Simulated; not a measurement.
Start of a relaxation of In2O3-ML on In2O3-ML (In2O3-ML a predicted or substrate-bound sheet, here free):

```
CELL_PARAMETERS angstrom
      3.40482     0.00000     0.00000
     -1.70241     2.94866     0.00000
      0.00000     0.00000    31.64800
ATOMIC_POSITIONS crystal
  O  0.33333 0.66667 0.28438
  In 0.66667 0.33333 0.31176
  O  0.66667 0.33333 0.37551
  In 0.00000 0.00000 0.41834
  O  0.33333 0.66667 0.45102
  O  0.33333 0.66667 0.54898
  In 0.00000 0.00000 0.57636
  O  0.00000 0.00000 0.64011
  In 0.66667 0.33333 0.68294
  O  0.33333 0.66667 0.71562
```

Calculation: PBE+D3(BJ) (plane waves to 420 eV, PAW). Spin–orbit coupling is left out. Its k-point mesh 9×9×1, Fermi–Dirac width 0.01 eV. A dipole correction is on.

Held fixed: the whole cell; free forces relaxed under 0.012 eV/Å.

What does it relax into, and how much energy is released?

The energy falls by 0.624 eV, and the end has space group P3m1, which the start had and the run cannot lower; the largest move of an atom within the cell is 0.409 Å (O10).

```
CELL_PARAMETERS angstrom
      3.40482     0.00000     0.00000
     -1.70241     2.94866     0.00000
      0.00000     0.00000    31.64800
ATOMIC_POSITIONS crystal
  O  0.33333 0.66667 0.29448
  In 0.66667 0.33333 0.31801
  O  0.66667 0.33333 0.38197
  In 0.00000 0.00000 0.42355
  O  0.33333 0.66667 0.44909
  O  0.33333 0.66667 0.54956
  In 0.00000 0.00000 0.57201
  O  0.00000 0.00000 0.63603
  In 0.66667 0.33333 0.67762
  O  0.33333 0.66667 0.70269
```
